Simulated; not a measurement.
Coverage and cell size: H on the (0001) surface of hcp Co in 1x1, 2x1 and 2x2 cells, ferromagnetic, one adsorbate a cell, in each cell the lowest of the starts that converged. Energies against ½ H2(g), without dispersion, zero-point or thermal terms; small cells hold the layer to their symmetry. A negative adsorption energy means that the adsorbate is more stable on the surface than in its reference.

Level of theory: PBE (plane waves to 420 eV, PAW).

```
area an adsorbate, end state  atoms  E_ads (eV)  height (Å)  Δ work function (eV)                     rough cost
----------------------------  -----  ----------  ----------  --------------------  -----------------------------
5 Å², bonded to 3 Co              5         [?]        0.91                 -0.13       roughly 2.2 core-minutes
11 Å², bonded to 3 Co             9         [?]        0.94                 -0.05   very roughly 12 core-minutes
22 Å², bonded to 3 Co            17       -0.54        0.96                 -0.04  around 6 core-minutes (rough)
```

Question: Some entries are withheld; supply them.

Answer: 
- 5 Å², bonded to 3 Co, E_ads (eV): -0.47
- 11 Å², bonded to 3 Co, E_ads (eV): -0.52
